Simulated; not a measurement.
# Hypothetical rock salt YSi under a change: biaxial strain +0.39 %, plane normal [111], relaxed out of plane

Start from YSi in the rock salt structure (space group Fm-3m, No. 225; a = 5.8344 Å; a hypothetical phase, not in the database extracts checked). Axes: x, y, z lie along the cube axes.

Modification: tensile biaxial strain of 0.39 % in the plane normal to [111], as in epitaxy on a mismatched substrate; the out-of-plane cell vector and the atoms relax.

The values are results of DFT with r2SCAN, PAW potentials and a 500 eV plane-wave cutoff, scalar-relativistic without spin-orbit coupling, not measurements. Γ-centred 14×14×14 mesh, Fermi–Dirac width 0.05 eV.

The volume per atom hardly moves (24.82 Å³ against 24.83 Å³ in the base) and the space group becomes R-3m (No. 166) (base: Fm-3m (No. 225)). The shortest interatomic distance remains 2.917 Å and the energy stays essentially unchanged. The pressure (mean of the normal stresses, compression positive) remains 0.0 GPa and the band gap remains zero. The out-of-plane strain amounts to -0.82 % (rough) and the mean in-plane stress is too small to resolve on this mesh, which doesn't mean that the strained crystal is free of stress.

Without a gap, meshes like the base's 14×14×14 leave anisotropic stresses uncertain by several tenths of a GPa, and small strain energies with them. Stability against distortions was not tested. The final runs are not spin-polarised. An odd electron count without spin: YSi. The density of states at the Fermi level is moderate (about 0.8 states/eV per atom), which gives no strong hint of magnetism, but a magnetic state was not tried.
